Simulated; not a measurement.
The decay constant κ of evanescent states in the gap governs leakage through a thin film.

Consider the following.

```
CELL_PARAMETERS angstrom
      4.01297     0.00000     0.00000
      0.00000     4.11029     0.00000
      0.00000     0.00000     4.01297
ATOMIC_POSITIONS crystal
  K  0.50000 0.50005 0.50000
  Nb 0.00000 0.98508 0.00000
  O  0.00000 0.02586 0.50000
  O  0.50000 0.02586 0.00000
  O  0.00000 0.52835 0.00000
```

Space group of this cell: P4mm. The cell is taken as given; by r2SCAN its mean pressure is -4.5 GPa.

Transport runs along the normal of the first two printed cell vectors, the (100) plane of the conventional cell.

No gap correction and no spin-orbit coupling; mid-gap values are interpolated between computed energies.

Q: State the band gap and the smallest decay constant κ at mid-gap according to r2SCAN.

A: Gap 1.93 eV on a 8×8×8 mesh; κ = 0.229 1/Å, at the zone centre.
